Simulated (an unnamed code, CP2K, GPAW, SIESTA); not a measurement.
# One structure in several programs: GeTe (R3m, 2 atoms in the cell)

Band-structure calculation.

```
CELL_PARAMETERS angstrom
      2.05428     1.18604     3.60839
     -2.05428     1.18604     3.60839
      0.00000    -2.37208     3.60839
ATOMIC_POSITIONS crystal
  Ge 0.99223 0.99223 0.99223
  Te 0.52878 0.52878 0.52878
```

Shared settings, as the unnamed code writes them: kpoints.mp_grid.grid = 10 10 10; scf.occupations.method = fixed. Potentials and cutoffs stand in the table.

```csv
code,model,gap along the path (eV),smallest direct gap (eV),cutoff
CP2K,"PBE, GPW, DZVP-MOLOPT-SR-GTH basis, GTH-PBE potentials (GTH_POTENTIALS)",0.65,0.67,grid 400 Ry
GPAW,"PBE, GPAW PAW datasets PBE (gpaw-data 1.0.1)",0.67,0.67,550 eV
SIESTA,"GGA PBE, numerical atomic orbitals TZP, PseudoDojo PBE standard norm-conserving potentials (rewritten from UPF to PSML)",0.66,0.66,grid 350 Ry
unnamed code,"PBE, PAW files",0.67,0.67,default
```

On the unnamed code's run: spin-orbit coupling is off.

The spread over the programs that give each value: gap along the path within 0.02 eV; smallest direct gap within 0.01 eV. Both are taken along the path only, which in the unnamed code covers just Γ–L–B1 and in the others further lines too. Neither is the crystal's band gap: on the 10 × 10 × 10 mesh all four programs find a smaller gap, 0.47 to 0.48 eV, so at least one of the two band edges lies off the path.

CP2K and SIESTA use small atom-centred bases, whose incompleteness enters pressures, forces and empty levels differently from a plane-wave cutoff.

The starting cell comes from a database of computed structures (which also holds hypothetical and non-ambient phases and stackings), without a prior relaxation at this level. Its lattice was rescaled by a random factor within 2.5 % of one.

Left out of this page: Quantum ESPRESSO, Elk and FLEUR (not drawn, or without a comparable value).

Keys are those of the unnamed code.
